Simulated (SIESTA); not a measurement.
Input and output of a self-consistent single point for PbS (P1, 2 atoms in the cell) (SIESTA).

Computed with VDW LMKLL, numerical atomic orbitals DZP, PseudoDojo PBE standard norm-conserving potentials (rewritten from UPF to PSML) (SIESTA).

```
PbS
1.0
    0.00000     2.97000     2.97000
    2.97000     0.00000     2.97000
    2.97000     2.97000     0.00000
Pb S
1 1
Direct
  0.00302   0.99543   0.00518
  0.49698   0.50457   0.49482
```

Reference input (self-consistent single point, DFT, GGA revPBE, numerical atomic orbitals DZP, PseudoDojo PBE standard norm-conserving potentials (rewritten from UPF to PSML)): XC.functional = GGA; XC.authors = revPBE; potentials = PseudoDojo PBE standard; PAO.BasisSize = DZP; PAO.EnergyShift = 0.01 Ry; MeshCutoff = 350 Ry; kgrid.MonkhorstPack = 8 8 8; OccupationFunction = MP; OccupationMPOrder = 0; ElectronicTemperature = 116.05 K; MaxSCFIterations = 150; SCF.Mixer.Method = Pulay. This run's input differs from it in these lines:

```diff
@@ -22,4 +22,4 @@
 
-XC.functional                GGA
-XC.authors                   revPBE
+XC.functional                VDW
+XC.authors                   LMKLL
 PAO.BasisSize                DZP
```

Output, abridged:

```
        iscf     Eharris(eV)        E_KS(eV)     FreeEng(eV)     dDmax    Ef(eV) dHmax(eV)
   scf:    1    -2215.966763    -2214.886941    -2214.886941  0.579200 -3.548943  4.023190
   scf:    2    -2215.621605    -2215.271209    -2215.271209  0.017458 -3.841938  3.248504
   scf:    3    -2215.914497    -2215.763457    -2215.763457  0.055528 -3.628051  0.743728
   scf:    4    -2215.600404    -2215.715766    -2215.715766  0.040274 -3.363572  1.095009
   scf:    5    -2215.805208    -2215.780835    -2215.780835  0.022687 -3.531234  0.013975
   [... 2 lines left out ...]
   scf:    8    -2215.780852    -2215.780852    -2215.780852  0.000664 -3.533684  0.001081
   scf:    9    -2215.780849    -2215.780851    -2215.780851  0.000137 -3.536601  0.004382
   scf:   10    -2215.780852    -2215.780852    -2215.780852  0.000139 -3.534255  0.000126
   scf:   11    -2215.780852    -2215.780852    -2215.780852  0.000002 -3.534289  0.000008
SCF Convergence by DM+H criterion
max |DM_out - DM_in|         :     0.0000024303
max |H_out - H_in|      (eV) :     0.0000082456
SCF cycle converged after 11 iterations

Using DM_out to compute the final energy and forces

siesta: E_KS(eV) =            -2215.7809

siesta: E_KS - E_eggbox =     -2215.7809

siesta: Atomic forces (eV/Ang):
     1   -0.006550   -0.081362    0.016575
     2    0.006553    0.080357   -0.016829
   Tot    0.000003   -0.001004   -0.000254
   Max    0.081362
   Res    0.047820    sqrt( Sum f_i^2 / 3N )
   Max    0.081362    constrained

Stress tensor Voigt[x,y,z,yz,xz,xy] (kbar):      -74.27      -75.65      -74.30        0.04        0.02        0.01
(Free)E + p*V (eV/cell)    -2213.3367
Target enthalpy (eV/cell)    -2215.7809

siesta: Program's energy decomposition (eV):
siesta: FreeEng =     -2215.780852

   [... lines left out ...]
siesta:    -0.046356    0.000004    0.000016
siesta:     0.000004   -0.047216    0.000023
siesta:     0.000016    0.000023   -0.046371

siesta: Cell volume =         52.396146 Ang**3

siesta: Pressure (static):
siesta:                Solid            Molecule  Units
siesta:           0.00050806          0.00049379  Ry/Bohr**3
siesta:           0.04664764          0.04533781  eV/Ang**3
siesta:          74.73775206         72.63917206  kBar
```

The run converged in 11 iterations. Against the reference run the pressure goes from 3.12 to 7.47 GPa, the largest force goes from 0.054 to 0.083 eV/Å and the gap on the mesh goes from 0.578 to 0.653 eV.

The starting cell has typed, rounded lattice constants, without a prior relaxation at this level. Its atoms were displaced at random from the sites of space group no. 225. Spin-orbit coupling is off. Values carry the incompleteness of an atom-centred basis. With a pressure of about 7 GPa the cell is away from its equilibrium volume at this level.
